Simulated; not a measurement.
System: BaF2 (P6₃/mmc, No. 194, 6 atoms in the cell; start mp-8644; a measured phase of this formula has another space group). Method: r²SCAN (PAW).

Run with plane-wave cutoff 560 eV, 12×12×6 k mesh (along the axes of the cell as run), Fermi–Dirac smearing 0.01 eV, scalar-relativistic PAW data made under PBE.

Cell (relaxed with PBEsol):

```xyz
6
Lattice="4.3575 0.0000 0.0000 -2.1787 3.7737 0.0000 0.0000 0.0000 5.9955" Properties=species:S:1:pos:R:3 pbc="T T T"
Ba     0.0000     2.5158     1.4989
Ba     2.1787     1.2579     4.4966
F      0.0000     0.0000     2.9978
F      0.0000     0.0000     0.0000
F      2.1787     1.2579     1.4989
F      0.0000     2.5158     4.4966
```

Question: Give the computed band gap, smallest direct gap on the k points sampled and direct gap at Γ.

Answer: 
band gap: 6.78 eV
smallest direct gap on the k points sampled: 6.96 eV
direct gap at Γ: 7.31 eV

Note: cell and atoms aren't relaxed at this level (pressure 2.0 GPa).

Spin–orbit coupling is not included.

Computing time: very roughly 40 core-seconds.

A start named mp-… is a Materials Project structure, which need not be a measured phase.
